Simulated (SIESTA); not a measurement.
Short convergence ladders for Bi (R-3m, 2 atoms in the cell)

```
Bi
1.0
    4.14499    -2.26363     0.00000
    4.14499     2.26363     0.00000
    2.90880     0.00000     3.72073
Bi
2
Direct
  0.23824   0.23824   0.23824
  0.76600   0.76600   0.76600
```

Base method: GGA PBEsol, numerical atomic orbitals DZP, PseudoDojo PBEsol standard norm-conserving potentials (rewritten from UPF to PSML) run with SIESTA 5.4.2.

Base settings: XC.functional = GGA; XC.authors = PBEsol; potentials = PseudoDojo PBEsol standard; PAO.BasisSize = DZP; PAO.EnergyShift = 0.01 Ry; MeshCutoff = 400 Ry; kgrid.MonkhorstPack = 8 8 8; OccupationFunction = MP; OccupationMPOrder = 0; ElectronicTemperature = 1160.45 K.

Core times come from one kind of shared machine, to one figure; runs under 30 s give none.

**The k-point mesh at a smearing width of 0.05 eV**

In this ladder: ElectronicTemperature = 580.23 K.

The second cell is the first with its lattice scaled by 0.98.

Only quantities that move along the ladder and can be compared are tabulated.

| kgrid.MonkhorstPack | free energy less the last step's (meV/atom) | energy of the compressed cell less the first (meV/atom) | pressure (GPa) | largest difference of a force vector from the last step's (eV/Å) | core time / last (rough) |
|---|---|---|---|---|---|
| 3 3 3 | -69.81 | 20.23 | -0.13 | 0.203 | – |
| 4 4 4 | -24.54 | 20.18 | -0.12 | 0.282 | – |
| 5 5 5 | -22.53 | 19.79 | -0.16 | 0.168 | – |
| 6 6 6 | -12.31 | 22.70 | 0.04 | 0.125 | – |
| 7 7 7 | -13.94 | 21.42 | -0.04 | 0.032 | – |
| 8 8 8 | -5.97 | 22.48 | 0.04 | 0.060 | – |
| 10 10 10 | -3.89 | 22.69 | 0.05 | 0.019 | 0.4 |
| 14 14 14 | -0.86 | 23.23 | 0.10 | 0.001 | 0.6 |
| 17 17 17 | 0.00 | 23.30 | 0.10 | 0.000 | 1 |

Coarsest kgrid.MonkhorstPack that holds the forces within 0.01 eV/Å of the last step, with all finer ones: 14 14 14; the step before is off by 0.019 eV/Å.

Coarsest kgrid.MonkhorstPack that holds the free energy within 2 meV/atom of the last step, with all finer ones: 14 14 14; the step before is off by 3.9 meV/atom.

Coarsest kgrid.MonkhorstPack that holds the pressure within 0.1 GPa of the last step, with all finer ones: 8 8 8; the step before is off by 0.14 GPa.

The energy difference between the two cells stays within 1 meV/atom of the last step's from 8 8 8 on, the total only from 14 14 14 on: much of the error is common to both cells and cancels.

Two neighbours can agree and both be off: 3 3 3 and 4 4 4 differ by 0.05 meV/atom in the energy of the compressed cell less the first, yet lie about 3.1 meV/atom from the last step.

**The width of Fermi-Dirac smearing**

In this ladder: kgrid.MonkhorstPack = 13 13 13; OccupationFunction = FD; OccupationMPOrder = default.

Narrow widths need finer meshes than wide ones, so the last steps can hold mesh noise.

Only quantities that move along the ladder and can be compared are tabulated; pressure and forces are left out, as mesh noise rules them at narrow widths.

```tsv
ElectronicTemperature	free energy less the last step's (meV/atom)
11604.5 K	-889.37
5802.26 K	-179.86
3481.36 K	-49.20
2320.9 K	-15.97
1160.45 K	-1.81
580.23 K	0.00
```

Widest ElectronicTemperature that holds the free energy within 5 meV/atom of the last step, with all finer ones: 1160.45 K; the step before is off by 16 meV/atom.

**The width of Methfessel-Paxton smearing**

In this ladder: kgrid.MonkhorstPack = 13 13 13; OccupationMPOrder = 1.

Narrow widths need finer meshes than wide ones, so the last steps can hold mesh noise.

Only quantities that move along the ladder and can be compared are tabulated; pressure and forces are left out, as mesh noise rules them at narrow widths.

```tsv
ElectronicTemperature	free energy less the last step's (meV/atom)
11604.5 K	26.81
5802.26 K	6.59
3481.36 K	1.46
2320.9 K	0.37
1160.45 K	0.05
580.23 K	0.00
```

Widest ElectronicTemperature that holds the free energy within 5 meV/atom of the last step, with all finer ones: 3481.36 K; the step before is off by 6.6 meV/atom.

On the base run: the starting cell has typed, rounded lattice constants, without a prior relaxation at this level. Its lattice was rescaled by up to half a per cent. One atom was moved a little off its site on purpose. Values carry the incompleteness of an atom-centred basis.

Left out of this page: 4 runs of the series outside the window shown, repeating another row's setting, or not comparable.
